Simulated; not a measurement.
Starting geometry of a relaxation of a model of hydrogenated amorphous carbon (C₆₀H₁₆), as a machine-learned potential (CHGNet) and a short ab initio anneal left it, thermal displacements included (the thermostat lags, so the frame can be far hotter than the set 300 K). It is a model cell: composition and starting density were chosen by hand, and all elements were melted together.

```xyz
76
Lattice="8.3626 0.0000 0.0000 0.0000 8.3626 0.0000 0.0000 0.0000 8.3626" Properties=species:S:1:pos:R:3 pbc="T T T"
C      7.4783     5.2184     3.8019
C      3.1238     7.4576     1.0064
C      1.3184     2.9391     5.1488
C      7.6598     0.5972     3.2298
C      5.0148     5.8018     4.3673
C      5.2202     5.0686     5.6379
C      0.4546     8.0771     5.3043
C      3.6289     1.4812     4.6168
C      2.3906     2.6649     6.2805
C      4.1888     1.2245     1.3652
C      4.8564     5.6020     1.2784
C      6.3409     3.7407     7.0256
C      0.4226     5.8142     3.2847
C      6.6190     0.1216     2.1711
C      7.3267     7.0530     0.2238
C      2.0112     7.7707     0.2753
C      4.3704     1.1126     6.8435
C      2.8791     1.9541     1.6482
C      6.8028     1.1853     1.1664
C      7.4780     2.1568     2.9032
C      2.8070     7.0059     5.0767
C      3.0139     5.2079     0.0938
C      5.8355     6.2949     2.0618
C      4.4824     5.0047     6.8407
C      4.7121     0.4810     4.2018
C      6.5085     0.5430     7.1748
C      5.9316     0.9868     0.0352
C      5.2646     7.7270     2.3861
C      0.8576     3.2252     1.8693
C      7.6598     0.4119     4.6982
C      2.5400     3.9668     0.3355
C      3.4011     5.8416     7.1871
C      0.2471     7.6555     6.6782
C      5.2057     4.0957     7.7613
C      6.4666     4.4399     5.8133
C      6.5293     2.3851     2.0216
C      2.2222     3.0778     1.2933
C      3.5168     1.7356     5.9798
C      4.6245     1.4037     8.3549
C      5.8047     3.6250     1.8565
C      0.4170     2.6743     2.8936
C      4.2560     7.8830     3.2847
C      4.0972     8.2164     1.6223
C      5.5921     0.7083     6.1996
C      3.4444     6.0396     1.1561
C      6.1361     0.4802     4.9414
C      2.1913     1.0569     4.3641
C      2.0648     3.5373     7.2269
C      1.8344     8.2531     4.7328
C      3.8507     6.7533     4.1848
C      5.2080     4.2581     0.8617
C      7.5675     4.5420     4.9939
C      0.8207     4.3460     6.8303
C      0.3077     3.8377     5.5441
C      2.6071     6.6395     6.3709
C      1.4777     7.1735     7.2850
C      6.1768     5.7266     3.4471
C      7.6080     8.0270     7.6195
C      6.7573     7.2373     1.4230
C      1.4257     2.3207     3.9479
H      6.9472     3.0614     7.5998
H      1.7776     0.4996     0.4008
H      4.9546     1.7161     2.0059
H      0.2121     6.8559     3.1163
H      3.0900     5.4201     2.1590
H      0.6432     5.3732     2.2460
H      0.0964     3.7403     1.4325
H      7.2331     6.1360     7.9850
H      0.2668     0.2611     2.6807
H      1.1414     5.3644     3.9605
H      1.2706     5.4180     6.7237
H      7.8199     1.2318     0.6431
H      2.2818     1.1039     2.1264
H      0.2642     4.6234     7.6756
H      5.4234     3.9578     2.8502
H      3.9209     2.3154     3.9165
```

Computed with PBE-D3(BJ), scalar-relativistic without spin-orbit coupling (plane waves to 420 eV, PAW). Sampling: one k-point at (1/4, 1/4, 1/4); Fermi-Dirac width 0.05 eV; no spin polarisation. One k-point is coarse where levels lie close to the Fermi energy, as here: forces can move by some tenths of an eV/Å on a denser mesh. The cell may change its volume, not its shape.

Cut-offs for bonds: C-C 1.76 Å, C-H 1.30 Å, H-H 0.90 Å.

### Question
What does the relaxation do?

### Answer
The energy falls by 189 meV/atom in 15 steps, and the largest force component goes from 8.25 to 0.023 eV/Å. The calculation finished and met its thresholds. The volume changes by +5.6 %, to 617.3 Å³ (the energy change holds a step of up to some meV/atom where a fresh plane-wave basis is taken at the new cell). Stress components of up to 6.3 GPa stay. Mean coordination at one set of cut-offs (metal atoms count anions alone where O, N, F or Cl are present): C 3.20 to 3.20, H 1.00 to 1.00.

### Question
Which 12 atoms move most, and how (Å, apart from the cell's own change and a common shift)?

### Answer

```
atom     dx     dy     dz
----  -----  -----  -----
H75    0.99   0.23  -0.29
H74   -0.38  -0.68  -0.01
H71   -0.48  -0.13   0.44
H66   -0.45   0.12  -0.16
C40    0.44  -0.02  -0.17
H70   -0.06  -0.20  -0.40
H68    0.32  -0.18   0.19
C30   -0.24  -0.26  -0.10
H61   -0.03  -0.13  -0.30
H63   -0.27   0.15  -0.10
H64    0.26  -0.12   0.12
C13   -0.18  -0.13  -0.14
```
